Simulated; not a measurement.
## ScAlCO, element substitutions

Consider ScAlCO (space group P6_3mc, No. 186; a = 3.234 Å, c = 10.145 Å; a cell from a computed database, its experimental status unchecked).

Each row replaces one element on all its sites; cell and atoms are relaxed.

All numbers come from Kohn–Sham DFT with the PBEsol functional, run with PAW and 420 eV plane waves, no spin-orbit coupling.

```tsv
change	shortest interatomic distance	c/a ratio
base	1.803 Å	3.137
Sc → Ce	1.798 Å	3.024
C → Pb	1.805 Å	2.938
O → Te	2.110 Å	3.905
```

Other magnetic orders, which the real material may have, were not ruled out. Open 4f shells without U are poorly described, and the f state was not checked. Stability against distortions was not tested. As relaxed here, CeAlCO, ScAlPbO and ScAlTeC are hypothetical phases, not in the database extracts checked. No Hubbard U is applied, and correlation can decide whether such a compound is a metal. Spin-polarised in the final run: CeAlCO; the other runs are not. ScAlTeC changed shape or symmetry markedly on relaxing and may have left the parent's structure type.
